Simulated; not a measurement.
The reference is Bi₂Se₃ in the Bi2Te3 type structure (space group R-3m, No. 166; a = 4.144 Å, c = 28.448 Å (hexagonal axes)). Axes: x lies along a and z along c of the hexagonal cell.

All numbers come from PBE-D3(BJ) (PAW, no spin-orbit coupling).

Before the change:

The gap character is direct at Γ and the valence-band top at Γ is 0.00, -1.25, -1.25 eV.

It is then changed as follows: a pure shear with ε_xz = ε_zx = -0.0093, atoms relaxed at fixed cell.

**Question.** What happens to the gap character?

**Answer.** The gap character stays direct at Γ.

**Question.** Estimate the effect on the valence-band top at Γ.

**Answer.** The valence-band top at Γ (three highest levels, from the VBM) becomes 0.00, -1.23, -1.29 eV (base: 0.00, -1.25, -1.25 eV).

**Question.** What happens to the stress?

**Answer.** The stress (xx, yy, zz, yz, xz, xy; compression positive) comes out as (0.04, 0.01, 0.06, -0.03, 0.52, -0.27) GPa.

With Bi present, leaving out spin-orbit coupling can change the band edges. The cells carry an imposed strain or load. No phonon test of stability was made. k-point labels follow each cell's own Brillouin zone.
